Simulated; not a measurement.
**N on the 1x1 (101) surface of tetragonal ZrO2 (a metastable polymorph) (cut with top plane O), one in a 2x1 cell, started at the site 'top O'**

Calculation: PBE (plane waves to 420 eV, PAW).

Model: 37-atom slab, 7.6 Å thick at the start under the adsorbate (thin: gaps and levels are the slab's own), 3x3x1 mesh, Fermi-Dirac 0.01 eV, dipole correction, 16 atoms held, the rest relaxed; start symmetry kept, larger cells not searched; spin-polarised, ending with about 1.0 μB a cell; orders that need a larger cell were not tried, no spin-orbit, no U, no dispersion correction. At the end it is bonded to O + Zr. In PBE it is, or lies within 0.03 eV of, the lowest of the starts that converged.

```json
{
 "energy of the end state, in which the adsorbate paired with a surface O atom, against ½ N2(g)": "3.49 eV",
 "change_of_the_step_from_the_bottom_to_the_top_vacuum_level_against_the_clean_slab": "0.75 eV",
 "energy_released_by_relaxation": "1.88 eV",
 "height of the binding atom over the mean of the host atoms within 0.3 Å of the top one": "0.454 Å",
 "magnetic_moment_of_the_cell": "1.00 μB",
 "largest_move_of_a_host_atom": "0.64 Å",
 "note": "in the relaxation the adsorbate left its starting site by 0.7 Å",
 "cost": "very roughly 60 core-minutes"
}
```

A negative adsorption energy means that the adsorbate is more stable on the surface than in its reference.
